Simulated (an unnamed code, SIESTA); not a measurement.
An unnamed-code input for a self-consistent single point of Cr₂TeSe (P-6m2, 4 atoms in the cell) (DFT, LDA (PW92), plane waves, PAW files made with PBE):

Unnamed-code input:
```yaml
crystal:
  lattice:
    - [3.961390, 0.000000, 0.000000]
    - [-1.980695, 3.430664, 0.000000]
    - [0.000000, 0.000000, 6.337770]
  atoms:
    - { symbol: Cr, position_ang: [1.980697, 1.143554, 1.506805], spin: 3.0 }
    - { symbol: Cr, position_ang: [1.980697, 1.143554, 4.830965], spin: 3.0 }
    - { symbol: Te, position_ang: [0.000000, 0.000000, 3.168885] }
    - { symbol: Se, position_ang: [-0.000002, 2.287110, 0.000000] }
basis:
  ecutwfc: 420.0 eV
kpoints:
  mp_grid: { grid: [6, 6, 3] }
hamiltonian:
  xc: lda
  pseudopotentials: { paw: { folder: ./paw }, kind: paw }
magnetization:
  spin_polarized: true
scf:
  occupations: { method: fermi_dirac, width: 0.1 eV }
output:
  forces: true
  eigenvalues: true
  stress: true
```

Question: Give the SIESTA input for the same structure, mesh, smearing and functional.

Answer: One input that does it (others would too):

```
# files in the folder: Cr.psml Te.psml Se.psml (PseudoDojo LDA standard)
SystemName  Cr2TeSe
SystemLabel Cr2TeSe

NumberOfAtoms                4
NumberOfSpecies              3
%block ChemicalSpeciesLabel
  1 24 Cr
  2 52 Te
  3 34 Se
%endblock ChemicalSpeciesLabel
LatticeConstant              1.0 Ang
%block LatticeVectors
     3.961390000    0.000000000    0.000000000
    -1.980695000    3.430664000    0.000000000
     0.000000000    0.000000000    6.337770000
%endblock LatticeVectors
AtomicCoordinatesFormat      Ang
%block AtomicCoordinatesAndAtomicSpecies
     1.980696981    1.143553523    1.506804817  1
     1.980696981    1.143553523    4.830965182  1
     0.000000000    0.000000000    3.168885000  2
    -0.000001981    2.287110477    0.000000000  3
%endblock AtomicCoordinatesAndAtomicSpecies

XC.functional                LDA
XC.authors                   PW92
PAO.BasisSize                DZP
PAO.EnergyShift              0.005 Ry
MeshCutoff                   300 Ry
%block kgrid.MonkhorstPack
    6   0   0  0.0
    0   6   0  0.0
    0   0   3  0.0
%endblock kgrid.MonkhorstPack
OccupationFunction           FD
ElectronicTemperature        100.0 meV
Spin                         polarized
%block DM.InitSpin
  1 +3.00
  2 +3.00
  3 +0.00
  4 +0.00
%endblock DM.InitSpin

MaxSCFIterations             150
SCF.Mixer.Method             Pulay
SCF.Mixer.Weight             0.1
SCF.Mixer.History            6
SCF.DM.Tolerance             1.0E-04
Diag.ParallelOverK           true
WriteForces                  true
Charge.Mulliken              end
```

Basis settings and potentials, where a program has them, do not carry over. This input uses DFT, LDA PW92, numerical atomic orbitals DZP, PseudoDojo LDA standard norm-conserving potentials (rewritten from UPF to PSML). LDA parametrisations can differ slightly between programs.

The starting cell comes from a database of computed structures (which also holds hypothetical and non-ambient phases and stackings), without a prior relaxation at this level.
